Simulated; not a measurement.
The starting structures come from a database of crystals and need not be the phases stable at ambient conditions.

The decay constant κ of evanescent states in the gap governs leakage through a thin film.

Input:

```yaml
crystal:
  lattice:
    - [8.16678, 0.00000, -0.06327]
    - [0.00000, 8.64867, 0.00000]
    - [3.41868, 0.00000, 3.99742]
  atoms:
    - { symbol: Pb, position: [0.74619, 0.41733, 0.50381] }
    - { symbol: Pb, position: [0.25381, 0.58267, 0.49619] }
    - { symbol: Pb, position: [0.75381, 0.91733, 0.99619] }
    - { symbol: Pb, position: [0.24619, 0.08267, 0.00381] }
    - { symbol: C, position: [0.58536, 0.76067, 0.66464] }
    - { symbol: C, position: [0.41464, 0.23933, 0.33536] }
    - { symbol: C, position: [0.91464, 0.26067, 0.83536] }
    - { symbol: C, position: [0.08536, 0.73933, 0.16464] }
    - { symbol: O, position: [0.08788, 0.81455, 0.94863] }
    - { symbol: O, position: [0.91212, 0.18545, 0.05137] }
    - { symbol: O, position: [0.41212, 0.31455, 0.55137] }
    - { symbol: O, position: [0.58788, 0.68545, 0.44863] }
    - { symbol: O, position: [0.58788, 0.68545, 0.87561] }
    - { symbol: O, position: [0.41212, 0.31455, 0.12439] }
    - { symbol: O, position: [0.91212, 0.18545, 0.62439] }
    - { symbol: O, position: [0.08788, 0.81455, 0.37561] }
    - { symbol: O, position: [0.90568, 0.41057, 0.84432] }
    - { symbol: O, position: [0.09432, 0.58943, 0.15568] }
    - { symbol: O, position: [0.59432, 0.91057, 0.65568] }
    - { symbol: O, position: [0.40568, 0.08943, 0.34432] }
```

Space group of this cell: Pnma. The cell was relaxed by PBE-D3(BJ); by PBEsol its mean pressure is -4.2 GPa.

Transport runs along the normal of the first two printed cell vectors.

The gap is the functional's own. No spin-orbit coupling. Mid-gap values are interpolated on the energy grid.

Problem. Predict the band gap and the smallest decay constant κ at mid-gap from PBEsol.

Solution. Gap 3.19 eV on a 8×4×8 mesh; κ = 0.427 1/Å, at the zone centre of a 4×4 mesh of in-plane wavevectors. At the nearest computed energy, 1.52 eV above the valence band top, the slowest states at the zone centre and at (0.500, 0.500) of the in-plane reciprocal vectors tie at κ = 0.433 1/Å.
